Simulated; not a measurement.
**Au, response to strain**

The reference is Au in the fcc (Cu type) structure (space group Fm-3m, No. 225; a = 4.158 Å; relaxed with 0.1 eV smearing). Axes: x, y, z lie along the cube axes.

Strains are applied to the cell and any free atomic positions relax.

All numbers come from Kohn–Sham DFT with the PBE functional, run with PAW and 420 eV plane waves, no SOC.

Notes on the quantities. energy relative to the base: free energy F; pressure: mean of the normal stresses, compression positive.

| variant | energy relative to the base | pressure | shortest interatomic distance |
|---|---|---|---|
| base | 0 meV/atom | 0.0 GPa | 2.940 Å |
| uniaxial strain ε_zz = −3.00 % | +8.2 meV/atom | 4.7 GPa | 2.896 Å |
| uniaxial strain ε_zz = −2.00 % | +3.5 meV/atom | 3.0 GPa | 2.911 Å |
| uniaxial strain ε_zz = −0.50 % | +0.2 meV/atom | 0.7 GPa | 2.933 Å |
| uniaxial strain ε_zz = +0.50 % | +0.2 meV/atom | -0.7 GPa | 2.940 Å |
| uniaxial strain ε_zz = +1.00 % | +0.8 meV/atom | -1.3 GPa | 2.940 Å |
| uniaxial strain ε_zz = +1.50 % | +1.8 meV/atom | -2.0 GPa | 2.940 Å |
| uniaxial strain ε_zz = +2.00 % | +3.2 meV/atom | -2.6 GPa | 2.940 Å |
| uniaxial strain ε_zz = +2.50 % | +5.0 meV/atom | -3.2 GPa | 2.940 Å |
| uniaxial strain ε_zz = +3.00 % | +7.1 meV/atom | -3.7 GPa | 2.940 Å |

Stability against distortions was not tested.
